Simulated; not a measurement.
Here is the system:

```
VBiO4
1.0
   -2.69285     2.69285     6.11046
    2.69285    -2.69285     6.11046
    2.69285     2.69285    -6.11046
Bi V O
2 2 8
Direct
  0.75000   0.25000   0.50000
  0.00000   0.00000   0.00000
  0.25000   0.75000   0.50000
  0.50000   0.50000   0.00000
  0.08009   0.95691   0.38858
  0.56833   0.69151   0.61142
  0.70691   0.81833   0.37682
  0.44151   0.33009   0.62318
  0.66991   0.29309   0.11142
  0.18167   0.55849   0.88858
  0.04309   0.43167   0.12318
  0.30849   0.91991   0.87682
```

No spin polarisation.

Computed with r2SCAN, scalar-relativistic without spin-orbit coupling. Settings: 7×7×7 k-points, 0.05 eV Fermi–Dirac smearing.

Question: Predict the band gap and gap character.

Answer: The band gap comes out as 2.72 eV and the gap character is direct at k = (0.143, -0.143, -0.286) in the run's primitive reciprocal basis, as far as the sampled k-points resolve it: symmetry doesn't pin the band edges to this mesh point, so a finer mesh could find them slightly apart.

Spin-orbit coupling, missing from the scalar runs, can matter with Bi. The cells carry an imposed strain or load. No phonon test of stability was made. All final runs are without spin polarisation. The cell was made from VBiO$_{4}$ (space group I4_1/a, No. 88) by this change: isotropic strain +5.16 %.
